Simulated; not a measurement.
Consider the formation energy of Mg2Sn (Fm-3m) from the elements. Reaction: 2 Mg (hcp) + Sn (white tin) → Mg2Sn (Fm-3m). A negative value means that the right-hand side lies lower. The value is per atom of the solid.

Mg (hcp, P6₃/mmc), 2 atoms in the cell, k-point mesh 24×24×12 on the run's own vectors. Conventional cell: a = 3.195 Å, b = 3.195 Å, c = 5.196 Å, α = 90.00°, β = 90.00°, γ = 120.00°.

Sn (white tin, I4₁/amd), 2 atoms in the cell, k-point mesh 22×22×22 on the run's own vectors. Conventional cell: a = b = 5.946 Å, c = 3.217 Å, α = β = γ = 90.00°.

Mg2Sn (Fm-3m), 3 atoms in the cell, k-point mesh 12×12×12 on the run's own vectors.
```
CELL_PARAMETERS angstrom
      0.00000     3.40885     3.40885
      3.40885     0.00000     3.40885
      3.40885     3.40885     0.00000
ATOMIC_POSITIONS crystal
  Mg 0.25000 0.25000 0.25000
  Mg 0.75000 0.75000 0.75000
  Sn 0.00000 0.00000 0.00000
```

All numbers come from an electronic-structure code, plane waves with PAW, its PAW set soft_1, cutoff 420 eV. The structures are at rest with PBE; other levels are single points on them. HSE06 runs on coarser k-point meshes, mended by the PBE difference between the two meshes. Some cells are metallic or hold partly filled levels, where a hybrid on a coarse mesh is less sure. Neutral cells; Fermi-Dirac smearing of at most 0.10 eV in the solids, energies taken to zero width. The lattices are those relaxed with PBE, so at other levels the solids can be strained. A dispersion term (D3(BJ), or D4 for r2SCAN) was computed beside these levels and is taken off wherever the name lacks it. Space groups of crystals are read within 0.01 Å. Nuclei at rest; no vibrational terms. The runs are scalar-relativistic, without spin-orbit coupling.

Estimate the value that HSE06 returns for this input.

-0.29 eV/atom, for 2 Mg (hcp) + Sn (white tin) → Mg2Sn (Fm-3m).
